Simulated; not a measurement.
Consider ZrSe$_{2}$ in the CdI2 type structure (space group P-3m1, No. 164; a = 3.735 Å, c = 6.032 Å; layered, stacked along the Cartesian z axis).

Now apply this change: the layers are restacked (two layers a cell, second shifted by a/√3 one way, start P-3m1; a/√3 is a third of the long diagonal of a hexagonal layer's cell, and shifts in brackets are in units of the in-plane vectors) and relaxed.

Levels (PAW): PBE-D3(BJ) (420 eV, spin-orbit coupling left out); HSE06 (420 eV, without spin-orbit coupling).

The geometry is relaxed with PBE-D3(BJ).

```
Property               Value
-------------------  -------
PBE-D3(BJ) band gap  0.08 eV
```

**Question.** What does HSE06 give at this geometry for the band gap?

**Answer.** The band gap rises by 0.61 eV, from 0.08 eV to 0.69 eV.

Single points use the geometry relaxed with PBE-D3(BJ). The hybrid gap comes from the SCF mesh plus the semilocal run's edge points and a few special points and is an upper bound. Stability against distortions was not tested. The final runs are not spin-polarised. A zero or small gap of ZrSe2 can be the functional's error rather than a property of the material.
